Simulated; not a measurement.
Start of a relaxation of a bare Li wire along [111], 31 atoms a period:

```yaml
crystal:
  lattice:
    - [25.50000, 0.00000, 0.00000]
    - [0.00000, 26.00000, 0.00000]
    - [0.00000, 0.00000, 2.97913]
  atoms:
    - { symbol: Li, position: [0.22463, 0.40644, 0.33333] }
    - { symbol: Li, position: [0.22463, 0.59356, 0.33333] }
    - { symbol: Li, position: [0.27971, 0.31289, 0.66667] }
    - { symbol: Li, position: [0.27971, 0.50000, 0.66667] }
    - { symbol: Li, position: [0.27971, 0.68711, 0.66667] }
    - { symbol: Li, position: [0.33478, 0.40644, 0.00000] }
    - { symbol: Li, position: [0.33478, 0.59356, 0.00000] }
    - { symbol: Li, position: [0.38985, 0.31289, 0.33333] }
    - { symbol: Li, position: [0.38985, 0.50000, 0.33333] }
    - { symbol: Li, position: [0.38985, 0.68711, 0.33333] }
    - { symbol: Li, position: [0.44493, 0.21933, 0.66667] }
    - { symbol: Li, position: [0.44493, 0.40644, 0.66667] }
    - { symbol: Li, position: [0.44493, 0.59356, 0.66667] }
    - { symbol: Li, position: [0.44493, 0.78067, 0.66667] }
    - { symbol: Li, position: [0.50000, 0.31289, 0.00000] }
    - { symbol: Li, position: [0.50000, 0.50000, 0.00000] }
    - { symbol: Li, position: [0.50000, 0.68711, 0.00000] }
    - { symbol: Li, position: [0.55507, 0.21933, 0.33333] }
    - { symbol: Li, position: [0.55507, 0.40644, 0.33333] }
    - { symbol: Li, position: [0.55507, 0.59356, 0.33333] }
    - { symbol: Li, position: [0.55507, 0.78067, 0.33333] }
    - { symbol: Li, position: [0.61015, 0.31289, 0.66667] }
    - { symbol: Li, position: [0.61015, 0.50000, 0.66667] }
    - { symbol: Li, position: [0.61015, 0.68711, 0.66667] }
    - { symbol: Li, position: [0.66522, 0.40644, 0.00000] }
    - { symbol: Li, position: [0.66522, 0.59356, 0.00000] }
    - { symbol: Li, position: [0.72029, 0.31289, 0.33333] }
    - { symbol: Li, position: [0.72029, 0.50000, 0.33333] }
    - { symbol: Li, position: [0.72029, 0.68711, 0.33333] }
    - { symbol: Li, position: [0.77537, 0.40644, 0.66667] }
    - { symbol: Li, position: [0.77537, 0.59356, 0.66667] }
```

Method: PBE (plane waves to 420 eV, PAW). Mesh 1×1×22. No spin polarisation. It repeats along c; a and b span vacuum. An idealised model, cut from the bulk lattice. Fermi–Dirac width 0.05 eV. Atoms and the period are free.

What does it relax into, and how much energy is released?

The free energy falls by 0.207 eV a period.

```yaml
crystal:
  lattice:
    - [25.50000, 0.00000, 0.00000]
    - [0.00000, 26.00000, 0.00000]
    - [0.00000, 0.00000, 3.01877]
  atoms:
    - { symbol: Li, position: [0.23174, 0.41027, 0.29384] }
    - { symbol: Li, position: [0.23174, 0.58973, 0.29384] }
    - { symbol: Li, position: [0.28665, 0.31698, 0.70629] }
    - { symbol: Li, position: [0.28298, 0.50000, 0.72471] }
    - { symbol: Li, position: [0.28665, 0.68302, 0.70629] }
    - { symbol: Li, position: [0.33610, 0.40718, 0.99998] }
    - { symbol: Li, position: [0.33610, 0.59282, 0.99998] }
    - { symbol: Li, position: [0.39149, 0.31566, 0.27535] }
    - { symbol: Li, position: [0.39035, 0.50000, 0.34178] }
    - { symbol: Li, position: [0.39149, 0.68434, 0.27535] }
    - { symbol: Li, position: [0.44508, 0.22728, 0.70622] }
    - { symbol: Li, position: [0.44517, 0.40686, 0.65824] }
    - { symbol: Li, position: [0.44517, 0.59314, 0.65824] }
    - { symbol: Li, position: [0.44508, 0.77272, 0.70622] }
    - { symbol: Li, position: [0.50000, 0.31437, 0.00000] }
    - { symbol: Li, position: [0.50000, 0.50000, 0.00000] }
    - { symbol: Li, position: [0.50000, 0.68563, 0.00000] }
    - { symbol: Li, position: [0.55492, 0.22728, 0.29378] }
    - { symbol: Li, position: [0.55483, 0.40686, 0.34176] }
    - { symbol: Li, position: [0.55483, 0.59314, 0.34176] }
    - { symbol: Li, position: [0.55492, 0.77272, 0.29378] }
    - { symbol: Li, position: [0.60851, 0.31566, 0.72465] }
    - { symbol: Li, position: [0.60965, 0.50000, 0.65822] }
    - { symbol: Li, position: [0.60851, 0.68434, 0.72465] }
    - { symbol: Li, position: [0.66390, 0.40718, 0.00002] }
    - { symbol: Li, position: [0.66390, 0.59282, 0.00002] }
    - { symbol: Li, position: [0.71335, 0.31698, 0.29371] }
    - { symbol: Li, position: [0.71702, 0.50000, 0.27529] }
    - { symbol: Li, position: [0.71335, 0.68302, 0.29371] }
    - { symbol: Li, position: [0.76826, 0.41027, 0.70616] }
    - { symbol: Li, position: [0.76826, 0.58973, 0.70616] }
```
